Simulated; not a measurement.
Consider this model of amorphous Si16La2O33 on rock-salt TiN (001). Atoms 1 to 64 are the crystal's; the lateral cell is the crystal's, and c was relaxed. No test for moments was run.

```
La2Ti32N32O33Si16
1.0
    8.49380     0.00000     0.00000
    0.00000     8.49380     0.00000
    0.00000     0.00000    19.61299
N Ti Si La O
32 32 16 2 33
Direct
  0.26602   0.00144   0.01976
  0.01653   0.25196   0.01999
  0.26297   0.50734   0.02096
  0.01785   0.75535   0.02309
  0.76226   0.00421   0.02359
  0.51443   0.24711   0.01890
  0.77584   0.50527   0.99904
  0.51638   0.75129   0.01843
  0.26729   0.25042   0.12619
  0.01690   0.00018   0.12846
  0.26841   0.75118   0.12776
  0.01696   0.50179   0.12778
  0.76620   0.25073   0.12614
  0.51630   0.99855   0.12760
  0.76671   0.74887   0.12604
  0.51898   0.50008   0.12250
  0.26801   0.99813   0.23909
  0.01769   0.24822   0.23697
  0.26950   0.49766   0.23701
  0.01866   0.74816   0.24071
  0.76737   0.99761   0.23900
  0.51840   0.24738   0.23623
  0.76832   0.49838   0.23687
  0.51909   0.74823   0.23829
  0.26833   0.24552   0.33753
  0.01898   0.99679   0.34415
  0.27104   0.74789   0.34518
  0.02507   0.49591   0.35252
  0.76801   0.24766   0.34372
  0.51733   0.99292   0.34138
  0.76982   0.74373   0.35720
  0.52106   0.49680   0.34333
  0.02218   0.99312   0.02734
  0.27892   0.24597   0.02505
  0.02509   0.51979   0.02594
  0.26891   0.75784   0.02807
  0.51038   0.99625   0.02825
  0.74599   0.23605   0.02447
  0.49877   0.50865   0.00904
  0.76246   0.76833   0.00823
  0.01463   0.25405   0.12971
  0.26527   0.00246   0.13089
  0.01071   0.74923   0.13292
  0.27020   0.49917   0.13025
  0.51765   0.25454   0.12941
  0.76816   0.99639   0.13146
  0.52428   0.74429   0.13119
  0.76602   0.50260   0.13284
  0.01737   0.99737   0.23481
  0.27033   0.24654   0.23236
  0.02002   0.49865   0.23485
  0.26872   0.74999   0.23544
  0.51811   0.99607   0.23382
  0.76563   0.24521   0.23371
  0.51809   0.49886   0.23365
  0.76857   0.75176   0.23862
  0.01482   0.23719   0.33786
  0.26931   0.00419   0.34476
  0.03382   0.75740   0.34290
  0.28520   0.48787   0.33827
  0.52097   0.24181   0.34267
  0.76544   0.00477   0.34560
  0.50835   0.74957   0.34021
  0.75707   0.48877   0.33814
  0.32988   0.40729   0.86307
  0.52689   0.60571   0.54121
  0.00541   0.24085   0.67643
  0.80839   0.41697   0.91756
  0.05950   0.48562   0.44239
  0.96509   0.90621   0.72426
  0.02278   0.25914   0.93082
  0.32492   0.37020   0.61409
  0.70505   0.71163   0.67396
  0.80582   0.42390   0.76574
  0.49610   0.24549   0.74074
  0.18477   0.73011   0.80712
  0.32508   0.23126   0.47200
  0.41766   0.88552   0.71594
  0.92942   0.90497   0.87380
  0.76782   0.78240   0.45196
  0.23497   0.83985   0.53703
  0.73863   0.22676   0.52089
  0.34809   0.23159   0.55596
  0.77379   0.97928   0.44984
  0.06348   0.05832   0.69578
  0.86203   0.23046   0.62381
  0.23877   0.06198   0.45529
  0.99164   0.06601   0.91446
  0.37572   0.28665   0.80216
  0.08968   0.79606   0.87369
  0.24366   0.40844   0.45137
  0.15064   0.34670   0.64484
  0.45908   0.34859   0.67225
  0.87935   0.95452   0.79653
  0.35624   0.54475   0.58004
  0.56589   0.76420   0.72468
  0.21372   0.28934   0.91118
  0.50203   0.22448   0.44152
  0.78248   0.55389   0.70628
  0.63752   0.69197   0.59820
  0.06771   0.74574   0.74066
  0.83901   0.85082   0.66658
  0.94642   0.34669   0.46770
  0.48938   0.06265   0.72155
  0.32668   0.85009   0.78882
  0.47060   0.47329   0.91091
  0.06328   0.66875   0.46754
  0.80477   0.50512   0.84222
  0.23372   0.55096   0.82601
  0.79125   0.81461   0.91436
  0.67012   0.29057   0.76644
  0.62094   0.46008   0.51159
  0.96868   0.32896   0.75021
  0.45793   0.74176   0.48952
  0.32385   0.86489   0.64485
```

The numbers are results of PBE, scalar-relativistic without spin-orbit coupling (plane waves to 420 eV, PAW), not measurements.

The film was packed at random, melted and quenched on the CHGNet potential while the crystal's atoms were held, annealed with the faces free, and all was then relaxed with DFT. O and N atoms were pushed apart under 1.9 Å during the dynamics, to hinder bonds among them. The hot cell started wider than the set density and was brought back towards it in steps. It is the lowest in DFT energy of 8 quenches. It is a model cell: composition and starting density were chosen by hand. No dispersion term was used.

Neighbours within N-N 1.70 Å, N-Ti 2.74 Å, N-Si 2.18 Å, N-La 3.06 Å, N-O 1.64 Å, Ti-Ti 3.12 Å, Ti-Si 2.78 Å, Ti-La 3.54 Å, Ti-O 2.49 Å, Si-Si 2.60 Å, Si-La 3.20 Å, Si-O 1.92 Å, La-La 3.96 Å, La-O 3.00 Å, O-O 1.58 Å count as bonded. Two cations that share two anions don't count as bonded, nor two that share one unless they lie closer than Ti-Ti 3.04 Å, Ti-Si 2.71 Å, Ti-La 3.45 Å, Si-Si 2.38 Å, Si-La 3.11 Å, La-La 3.85 Å.

Question: Which bonds join crystal and film, and how many per nm² of interface (two interfaces a cell)?

Answer: Ti-O: 8 (5.5 per nm²), N-Si: 4 (2.8 per nm²), Ti-Si: 1 (0.7 per nm²).

Question: Give the coordination and bond lengths of the film's atoms.

Answer: 
```json
{
 "Mean coordination of Si by anions": "3.69 (2 with 2, 1 with 3, 13 with 4); 3 close contacts or bonds to cations besides",
 "Mean coordination of La by anions": "5.00 (2 with 5)",
 "Mean coordination of O": "2.21 (26 with 2, 7 with 3)",
 "Mean Si-O bond": "1.639 Å (spread 0.029 Å, 55 counted)",
 "Mean La-O bond": "2.418 Å (spread 0.183 Å, 10 counted)",
 "Mean Si-Si bond": "2.276 Å (spread 0.000 Å, 1 counted)",
 "Bond angle at Si": "mean 109.1°, spread 10.4°",
 "Bond angle at La": "mean 101.9°, spread 26.8°",
 "Bond angle at O": "mean 130.2°, spread 20.6°"
}
```

Question: How many Si atoms have 0, 1, 2, 3 and 4 or more oxygen neighbours?

Answer: 1: 2, 2: 1, 3: 1, 4: 12.
